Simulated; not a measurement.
The reference is CdO in the rock salt structure (space group Fm-3m, No. 225).

```xyz
2
Lattice="0.0000 2.3838 2.3838 2.3838 0.0000 2.3838 2.3838 2.3838 0.0000" Properties=species:S:1:pos:R:3 pbc="T T T"
O      0.0000     0.0000     0.0000
Cd     2.3838     2.3838     2.3838
```

Cartesian axes are those of the cell as printed.

The values are results of plane-wave PAW DFT at the PBE level (unnamed code 420 eV), no SOC, not measurements.

For the base:

| Property | Result |
|---|---|
| Shortest interatomic distance | 2.384 Å |

Modification: strain tensor (xx, yy, zz, yz, xz, xy) = (−0.45, +0.61, −0.81, +1.43, −1.07, +0.24) %; the atoms relax in the strained cell.

### Question
What does the calculation give for the shortest interatomic distance and energy relative to the base after the change?

### Answer
The shortest interatomic distance drops by 0.019 Å to 2.365 Å; the energy grows by 3.2 meV/atom.

The mesh was chosen for an insulator and is coarse for the gapless case. Without a gap, meshes like the base's 12×12×12 leave anisotropic stresses uncertain by several tenths of a GPa, and small strain energies with them. Stability against distortions was not tested. The final runs are not spin-polarised.
